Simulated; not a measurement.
The parent structure is Ca$_{2}$FeH$_{6}$ (space group Fm-3m, No. 225; a = 6.929 Å; non-magnetic; a cell from a computed database, its experimental status unchecked). Axes: x, y, z lie along the cube axes.

Computed with PBEsol (PAW, no spin-orbit coupling).

Small strains at fixed cell, atoms relaxed; stresses less that of the base, compression positive, in the order xx, yy, zz, yz, xz, xy:

| strain tensor components (%) | stress (GPa) |
|---|---|
| 0.00, 0.86, 0.00, 0.00, 0.00, 0.00 | -0.23, -1.19, -0.23, 0.00, 0.00, 0.00 |
| 0.86, -0.10, -0.20, -0.23, -1.16, 0.78 | -1.08, -0.02, 0.11, 0.19, 0.93, -0.62 |
| -0.45, 0.00, 0.00, 0.00, 0.00, 0.00 | 0.61, 0.10, 0.10, 0.00, 0.00, 0.00 |
| 0.66, 0.66, 0.66, 0.00, 0.00, 0.00 | -1.23, -1.23, -1.23, 0.00, 0.00, 0.00 |

With σ_ii = C11 ε_ii + C12 (tr ε − ε_ii) and σ_ij = 2 C44 ε_ij (tension positive), least squares gives C11 ≈ 136 GPa, C12 ≈ 25 GPa and C44 ≈ 40 GPa (good to about 1 GPa or a few per cent; finite strains leave residuals up to 0.0 GPa). Then B = (C11 + 2 C12)/3 ≈ 62 GPa, C′ = (C11 − C12)/2 ≈ 56 GPa and the Zener ratio C44/C′ ≈ 0.7. The Born criteria for a cubic crystal are met. Phonon stability is a separate test, not made here.

Stability against distortions was not tested. Starting moments died away, wholly or in part, for the base; another magnetic solution may exist. All final runs are without spin polarisation.
